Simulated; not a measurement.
**Effect of electrons 2.0×10^22 cm⁻³ on hypothetical R-3 C**

Take C (space group R-3, No. 148; a = 6.318 Å, c = 3.846 Å (hexagonal axes); a hypothetical phase, not in the database extracts checked) as the base.

Now apply this change: 0.886 electrons added to each primitive cell (8 atoms), a density of 2.0×10^22 cm⁻³, with a uniform compensating background at fixed cell and a 300 K Fermi–Dirac width.

The values are results of PBEsol, PAW, 420 eV (without spin-orbit coupling), not measurements. k-mesh 15×15×15 (Γ-centred); smearing 0.0259 eV (Fermi–Dirac).

```json
[
 {"quantity": "gap between the host's bands", "base": "3.33 eV", "changed": "2.85 eV", "shift": "-0.48 eV"},
 {"quantity": "gap character", "base": "indirect, T → L", "changed": "indirect, T → L", "shift": "–"},
 {"quantity": "largest internal atomic displacement", "base": "–", "changed": "0.023 Å", "shift": "–"},
 {"quantity": "Fermi level relative to the doped band's edge (positive inside the band; to 0.05 eV)", "base": "–", "changed": "+1.00 eV", "shift": "–"}
]
```

Carriers are added with a uniform compensating background; total energy and stress of such cells depend on the potential's zero and are not compared; many-body gap narrowing is missing at this level. Whether these cells are dynamically stable was not tested.
